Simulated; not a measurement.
Input:

End structure of the (0001) surface of beta Si3N4 (outer Si closed by NH2 and outer N by H; a constructed slab, bottom: 4 N + 3 Si) (in the relaxation like top atoms buckled by 0.8 Å):

```yaml
crystal:
  lattice:
    - [7.66371, 0.00000, 0.00000]
    - [-3.83185, 6.63697, 0.00000]
    - [0.00000, 0.00000, 27.50000]
  atoms:
    - { symbol: N, position: [0.02930, 0.69225, 0.42186] }
    - { symbol: N, position: [0.30979, 0.33713, 0.42186] }
    - { symbol: N, position: [0.66490, 0.97277, 0.42186] }
    - { symbol: N, position: [0.66800, 0.33405, 0.41242] }
    - { symbol: Si, position: [0.40849, 0.17861, 0.41826] }
    - { symbol: Si, position: [0.77208, 0.59356, 0.41826] }
    - { symbol: Si, position: [0.82344, 0.22999, 0.41826] }
    - { symbol: N, position: [0.33467, 0.66739, 0.47095] }
    - { symbol: N, position: [0.33044, 0.03787, 0.47169] }
    - { symbol: N, position: [0.70938, 0.67161, 0.47169] }
    - { symbol: N, position: [0.96419, 0.29271, 0.47169] }
    - { symbol: Si, position: [0.18117, 0.77606, 0.47285] }
    - { symbol: Si, position: [0.22600, 0.40521, 0.47285] }
    - { symbol: Si, position: [0.59685, 0.82089, 0.47285] }
    - { symbol: N, position: [0.03848, 0.70873, 0.52650] }
    - { symbol: N, position: [0.29329, 0.32983, 0.52651] }
    - { symbol: N, position: [0.67222, 0.96358, 0.52650] }
    - { symbol: N, position: [0.66800, 0.33406, 0.52724] }
    - { symbol: Si, position: [0.40582, 0.18054, 0.52535] }
    - { symbol: Si, position: [0.77668, 0.59624, 0.52534] }
    - { symbol: Si, position: [0.82151, 0.22539, 0.52535] }
    - { symbol: N, position: [0.33465, 0.66738, 0.58577] }
    - { symbol: N, position: [0.33771, 0.02867, 0.57634] }
    - { symbol: N, position: [0.69287, 0.66431, 0.57633] }
    - { symbol: N, position: [0.97337, 0.30914, 0.57635] }
    - { symbol: Si, position: [0.17921, 0.77145, 0.57993] }
    - { symbol: Si, position: [0.23059, 0.40788, 0.57994] }
    - { symbol: Si, position: [0.59415, 0.82282, 0.57993] }
    - { symbol: H, position: [0.07817, 0.62237, 0.39805] }
    - { symbol: H, position: [0.37965, 0.45587, 0.39805] }
    - { symbol: H, position: [0.54616, 0.92392, 0.39806] }
    - { symbol: N, position: [0.34012, 0.02504, 0.36702] }
    - { symbol: H, position: [0.39669, 0.09869, 0.33505] }
    - { symbol: H, position: [0.19203, 0.91789, 0.36402] }
    - { symbol: N, position: [0.68690, 0.66200, 0.36703] }
    - { symbol: H, position: [0.70417, 0.60562, 0.33505] }
    - { symbol: H, position: [0.72783, 0.81010, 0.36406] }
    - { symbol: N, position: [0.97703, 0.31512, 0.36703] }
    - { symbol: H, position: [0.90336, 0.29778, 0.33505] }
    - { symbol: H, position: [0.08422, 0.27421, 0.36407] }
    - { symbol: H, position: [0.45639, 0.07756, 0.60016] }
    - { symbol: H, position: [0.62299, 0.54557, 0.60014] }
    - { symbol: H, position: [0.92453, 0.37902, 0.60016] }
    - { symbol: N, position: [0.02560, 0.68624, 0.63117] }
    - { symbol: H, position: [0.91843, 0.72717, 0.63413] }
    - { symbol: H, position: [0.09929, 0.70356, 0.66314] }
    - { symbol: N, position: [0.31586, 0.33962, 0.63118] }
    - { symbol: H, position: [0.27483, 0.19153, 0.63424] }
    - { symbol: H, position: [0.29901, 0.39646, 0.66313] }
    - { symbol: N, position: [0.66252, 0.97636, 0.63117] }
    - { symbol: H, position: [0.81061, 0.08351, 0.63416] }
    - { symbol: H, position: [0.60608, 0.90264, 0.66314] }
```

Model: 52-atom slab, H18N22Si12, 8.4 Å thick at the start with caps and adatoms (thin: gaps and levels are the slab's own), 3x3x1 mesh, Fermi-Dirac 0.025 eV, dipole correction, all atoms relaxed; no symmetry held; no spin, no spin-orbit, no U.

**Question.** Predict the gap of the slab on its k-mesh from PBE.

**Answer.** 3.43 eV

**Question.** What is the computed highest filled level below the top vacuum level (PBE)?

**Answer.** 4.38 eV
